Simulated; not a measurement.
Calculation: PBE (plane waves to 420 eV, PAW).

Plane-averaged electrostatic potential energy along the normal, in eV from the Fermi level, for SiH3 on the 1x1 (0001) surface of hcp Ru, one in a 2x2 cell, started at the site 'bridge Ru-Ru (span 2.7 Å)':

(z (Å), V (eV)): (5.10, 4.98); (5.38, 4.98); (5.67, 4.98); (5.95, 4.97); (6.23, 4.97); (6.52, 4.95); (6.80, 4.93); (7.08, 4.87); (7.37, 4.76); (7.65, 4.52); (7.93, 4.05); (8.22, 3.07); (8.50, 1.07); (8.78, -3.65); (9.07, -13.82); (9.35, -24.29); (9.63, -27.89); (9.92, -22.09); (10.20, -11.16); (10.48, -3.35); (10.77, -3.26); (11.05, -10.87); (11.33, -21.94); (11.62, -28.18); (11.90, -25.22); (12.18, -15.07); (12.47, -5.02); (12.75, -1.82); (13.03, -5.22); (13.32, -15.35); (13.60, -25.36); (13.88, -28.03); (14.17, -21.47); (14.45, -10.34); (14.73, -2.89); (15.02, -2.78); (15.30, -9.98); (15.58, -21.02); (15.87, -27.73); (16.15, -25.22); (16.43, -15.35); (16.72, -5.16); (17.00, -1.06); (17.28, -1.37); (17.57, -3.18); (17.85, -2.66); (18.13, -0.30); (18.42, 1.86); (18.70, 3.07); (18.98, 3.17); (19.27, 3.14); (19.55, 3.79); (19.83, 4.10); (20.12, 4.22); (20.40, 4.27); (20.68, 4.29); (20.97, 4.30); (21.25, 4.31); (21.53, 4.31); (21.82, 4.31); (22.10, 4.31); (22.38, 4.31); (22.67, 4.31); (22.95, 4.31); (23.23, 4.31); (23.52, 4.31)

Slab: 20 atoms, 6.3 Å thick at the start under the adsorbate (thin: gaps and levels are the slab's own); k 6x6x1, smearing 0.1 eV, dipole-corrected; 8 atoms held, the rest relaxed; no symmetry held; no spin, no spin-orbit, no U, no dispersion correction. At the end it is bonded to 3 Ru. In PBE it is, or lies within 0.03 eV of, the lowest of the starts that converged.

Q: The surface cell has an area of 25.66 Å². What dipole along the normal does the step between the two vacuum levels imply?

A: the top vacuum level lies 0.67 eV below the bottom one; p = −ε₀ A ΔV (ε₀ = 0.005526 e/(V·Å)) gives 0.10 e·Å a cell.
